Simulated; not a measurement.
```yaml
crystal:
  lattice:
    - [3.89174, 0.00000, 0.00000]
    - [-1.94587, 3.37035, 0.00000]
    - [0.00000, 0.00000, 31.84078]
  atoms:
    - { symbol: Al, position: [0.00000, 0.00000, 0.00016] }
    - { symbol: P, position: [0.00000, 0.00000, 0.07525] }
    - { symbol: Al, position: [0.66667, 0.33333, 0.10016] }
    - { symbol: P, position: [0.66667, 0.33333, 0.17506] }
    - { symbol: Al, position: [0.33333, 0.66667, 0.20005] }
    - { symbol: P, position: [0.33333, 0.66667, 0.27496] }
    - { symbol: Al, position: [0.00000, 0.00000, 0.29995] }
    - { symbol: P, position: [0.00000, 0.00000, 0.37486] }
    - { symbol: Al, position: [0.66667, 0.33333, 0.39984] }
    - { symbol: P, position: [0.66667, 0.33333, 0.47474] }
    - { symbol: Al, position: [0.33333, 0.66667, 0.49989] }
    - { symbol: P, position: [0.33333, 0.66667, 0.57498] }
    - { symbol: Al, position: [0.66667, 0.33333, 0.60007] }
    - { symbol: P, position: [0.66667, 0.33333, 0.67515] }
    - { symbol: Al, position: [0.33333, 0.66667, 0.70007] }
    - { symbol: P, position: [0.33333, 0.66667, 0.77496] }
    - { symbol: Al, position: [0.00000, 0.00000, 0.79994] }
    - { symbol: P, position: [0.00000, 0.00000, 0.87484] }
    - { symbol: Al, position: [0.66667, 0.33333, 0.89999] }
    - { symbol: P, position: [0.66667, 0.33333, 0.97508] }
```

Calculation: PBE (plane waves to 420 eV, PAW). Scalar-relativistic, without spin–orbit coupling; PBE gaps are too small against experiment. Its k-point mesh 9×9×2, Fermi–Dirac width 0.01 eV.

Q: Which polytype is this, and how does it compare with the cubic form?

A: AlP 10H (hcccchhcch), stacking ACBACBCBAC, hexagonality 40 %, space group P3m1 (a stacking that need not occur in nature); +1.3 meV/atom against 3C, layer spacing over a = 0.8182 (ideal 0.8165).
